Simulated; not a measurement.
Start from InAs in the zinc blende structure (space group F-43m, No. 216).

```yaml
crystal:
  lattice:
    - [0.00000, 3.09317, 3.09317]
    - [3.09317, 0.00000, 3.09317]
    - [3.09317, 3.09317, 0.00000]
  atoms:
    - { symbol: In, position: [0.00000, 0.00000, 0.00000] }
    - { symbol: As, position: [0.25000, 0.25000, 0.25000] }
```

Cartesian axes are those of the cell as printed.

Computed with PBE/PAW, no SOC.

Base values:

- Shortest interatomic distance = 2.679 Å
- Pressure = 0.0 GPa
- Band gap = zero

Modification: biaxial strain −1.00 %, plane normal [001], relaxed out of plane (Cartesian); in-plane vectors clamped, the third vector and the atoms free.

### Question
Predict the new shortest interatomic distance, energy relative to the base, pressure and band gap.

### Answer
The shortest interatomic distance shrinks by 0.008 Å, from 2.679 Å to 2.671 Å; the energy grows by 1.3 meV/atom; the pressure (mean of the normal stresses, compression positive) goes from zero to 0.5 GPa; the band gap stays zero.

The mesh was chosen for an insulator and is coarse for the gapless case. Stability against distortions was not tested. The final runs are not spin-polarised. The zero or small gap of InAs can change with the level of theory.
